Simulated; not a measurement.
## Ca, point defects

Start from a 12-atom supercell of Ca in the fcc (Cu type) structure (space group Fm-3m, No. 225; a = 5.526 Å) at its relaxed geometry.

One neutral defect a cell, atoms relaxed at fixed cell.

All numbers come from DFT with PBE, PAW potentials and a 420 eV plane-wave cutoff, scalar-relativistic without spin-orbit coupling, earlier PAW set.

| change | largest displacement of a host atom from its site in the perfect cell | pressure |
|---|---|---|
| perfect supercell | – | 0.0 GPa |
| H interstitial (started 2.39 Å from the nearest host atom), symmetric start | 0.16 Å | 0.0 GPa |
| Sc on a Ca site | 0.09 Å | -0.8 GPa |
| K on a Ca site | 0.06 Å | 0.6 GPa |
| Li interstitial (started 2.76 Å from the nearest host atom) | 0.18 Å | 1.2 GPa |
| H interstitial (started 2.76 Å from the nearest host atom) | 0.06 Å | -0.4 GPa |

The cell is small, so the values are those of an ordered compound at a high defect concentration; dilute-limit values will differ. Defects with a symmetric start kept the site's symmetry and may sit on a saddle; the others started slightly shaken. The final runs are not spin-polarised.
